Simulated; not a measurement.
Band offsets of ZnS less GaAs at a (10-10) junction, both in the wurtzite type (GaAs and ZnS held in this type, which need not be the stable form) on the lattice of GaAs, plain interfaces, from a 4/4 superlattice relaxed at PBE. Every level ran on that geometry; hybrids on coarser meshes.

Values marked by level come from PBE (plane waves to 420 eV, PAW); r2SCAN (plane waves to 500 eV, PAW); HSE06 (plane waves to 420 eV, PAW); HSE06 with spin-orbit coupling (plane waves to 420 eV, PAW). Geometries and values that name no level are of the first. Values not marked SOC have no spin–orbit coupling; PBE gaps are too small against experiment. Its k-point mesh 8×5×1, Fermi–Dirac width 0.01 eV. HSE06 ran on meshes of its own (5×3×3, 4×3×1, 4×3×3); its edges and gaps are taken over the mesh and over extra points off it, mostly where PBE has its edges.

| level | valence offset (eV) | conduction offset (eV) | alignment |
|---|---|---|---|
| PBE | -1.09 | – | – |
| r2SCAN | -1.17 | +0.14 | type I |
| HSE06+SOC | ? | ? | ? |

Task: Complete the blanks.

Result: 
- HSE06+SOC, valence offset (eV): -1.56
- HSE06+SOC, conduction offset (eV): +0.13
- HSE06+SOC, alignment: type I

Against the last row, PBE's valence offset differs by +0.47 eV (PBE less that row).
